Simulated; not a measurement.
**CdS/HgSe zinc blende (001) superlattice Cd6Hg6S7Se5 on CdS, with like interfaces (CdS held in this type, which need not be the stable form)**

A (001) superlattice of 6 double layers of CdS and 6 of HgSe (both in the zinc blende type), in-plane lattice that of CdS; the last plane of HgSe is replaced by that of CdS, so both interfaces are alike; the cell holds Cd6S7Hg6Se5 (CdS held in this type, which need not be the stable form).

Level of theory: PBE (plane waves to 420 eV, PAW). No spin–orbit coupling; with elements this heavy it can move edges by tenths of an eV. Its k-point mesh 7×7×1, Fermi–Dirac width 0.01 eV.

* **period**: 37.66 Å
* **in-plane lattice vector**: 4.190 Å
* **strain of bulk HgSe held on this lattice, in plane and along the normal**: -5.34 %, then +7.44 %
* **PBE gap of the superlattice over the mesh and listed points off it**: under 0.05 eV

```xyz
24
Lattice="4.1902 0.0000 0.0000 0.0000 4.1902 0.0000 0.0000 0.0000 37.6559" Properties=species:S:1:pos:R:3 pbc="T T T"
Cd     0.0000     0.0000     1.5988
S      2.0951     0.0000     3.0809
Cd     2.0951     2.0951     4.5648
S      0.0000     2.0951     6.0468
Cd     0.0000     0.0000     7.5296
S      2.0951     0.0000     9.0120
Cd     2.0951     2.0951    10.4944
S      0.0000     2.0951    11.9773
Cd     0.0000     0.0000    13.4593
S      2.0951     0.0000    14.9432
Cd     2.0951     2.0951    16.4252
S      0.0000     2.0951    17.9091
Hg     0.0000     0.0000    19.4361
Se     2.0951     0.0000    21.1181
Hg     2.0951     2.0951    22.7930
Se     0.0000     2.0951    24.4771
Hg     0.0000     0.0000    26.1572
Se     2.0951     0.0000    27.8400
Hg     2.0951     2.0951    29.5228
Se     0.0000     2.0951    31.2029
Hg     0.0000     0.0000    32.8869
Se     2.0951     0.0000    34.5619
Hg     2.0951     2.0951    36.2439
S      0.0000     2.0951     0.1149
```
